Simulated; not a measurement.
The reference is ScAl3 in the Cu3Au type structure (space group Pm-3m, No. 221; a = 4.1066 Å; relaxed with 0.1 eV smearing). Axes: x, y, z lie along the cube axes.

Method: PBE (plane waves to 420 eV, PAW, no SOC), earlier PAW set.

A first run, uniaxial strain ε_xx = +1.17 %, gives secant values C11 ≈ 170 GPa and C12 ≈ 38 GPa from its stress. A second run applies uniaxial stress, 3 GPa compression along z.

Question: What does linear elasticity predict for Young's modulus in the second run, and what does the run give?

Answer: Linear elasticity: (C11 − C12)(C11 + 2 C12)/(C11 + C12) = 160 GPa. The run gives 170 GPa; any difference comes from nonlinear terms at these strains and numerical noise.

Stability under load was not tested beyond the relaxation. The final runs are not spin-polarised.

The program is a code for electronic structure.
